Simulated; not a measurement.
An input (PBEsol/PAW, no spin-orbit coupling):

Input:
```yaml
crystal:
  lattice:
    - [6.8415024236, 0, 0]
    - [0, 6.8415024236, 0]
    - [0, 0, 4.2888904332]
  atoms:
    - { symbol: Ca, position: [0, 0, 0] }
    - { symbol: Ca, position: [0.5, 0.5, 0.5] }
    - { symbol: Br, position: [0.3023531009, 0.3023531009, 0] }
    - { symbol: Br, position: [0.8023531009, 0.1976468991, 0.5] }
    - { symbol: Br, position: [0.1976468991, 0.8023531009, 0.5] }
    - { symbol: Br, position: [0.6976468991, 0.6976468991, 0] }
basis: { ecutwfc: 420, ecutrho_ratio: 4, xc_grid: 2, fft_grid_basis: typed }
kpoints: { mp_grid: { grid: [5, 5, 8] } }
hamiltonian:
  xc: pbesol
  dispersion: none
  pseudopotentials: { kind: paw }
scf: { occupations: { method: fermi_dirac, width: 0.05 } }
relax: { f_tol: 0.005, max_steps: 50, cell: { stress_tol: 0.01, fix: [a, b, gamma] } }
output: { forces: true, stress: true }
checkpoint: { write: state.ck, write_every: 1000 }
```

Q: Which set-up lines will the program print for symmetry, k-points, plane waves at Γ and bands?

A: Space group P42/mnm (ITA 136) with 16 operations, k-points 30 of 200, 3939 plane waves at Γ, 30 bands.

Q: And the final pressure?

A: -0.40 GPa (compression positive).

Each relaxation kept the symmetry of its starting cell; stability was not tested.
